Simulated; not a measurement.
## KFe2Se2, response to strain

Base system: KFe₂Se₂ (space group I4/mmm, No. 139; a = 3.6763 Å, c = 14.6435 Å; ferromagnetic; a cell from a computed database, its experimental status unchecked). Axes: x, y, z lie along a, b, c of the conventional cell.

Strains are applied to the cell and any free atomic positions relax; under biaxial strain the out-of-plane vector relaxes too; under stress the whole cell relaxes.

Level of theory: PBEsol, PAW, cutoff 420 eV, no spin-orbit coupling.

Notes on the quantities. energy relative to the base: free energy F.

```csv
case,space group,energy relative to the base,largest site moment
base,I4/mmm (No. 139),0 meV/atom,2.70 μB
"biaxial strain −4.26 %, plane normal [001], relaxed out of plane",I4/mmm (No. 139),…,2.65 μB
"biaxial strain +0.42 %, plane normal [001], relaxed out of plane",I4/mmm (No. 139),+0.2 meV/atom,2.70 μB
isotropic strain −0.18 %,I4/mmm (No. 139),+0.1 meV/atom,2.69 μB
"uniaxial stress, 8 GPa compression along x",Immm (No. 71),…,…
```

**Question.** Complete the table.

**Answer.** 
- biaxial strain −4.26 %, plane normal [001], relaxed out of plane, energy relative to the base: +27 meV/atom
- uniaxial stress, 8 GPa compression along x, energy relative to the base: +71 meV/atom
- uniaxial stress, 8 GPa compression along x, largest site moment: 2.59 μB

The magnetic state is the one reached from the starting moments; the real material's order can differ, and small cells can't hold many antiferromagnetic ones. Without a gap, meshes like the base's 16×16×16 leave anisotropic stresses uncertain by several tenths of a GPa, and small strain energies with them. Beyond what the load breaks, stability against distortions was not tested.
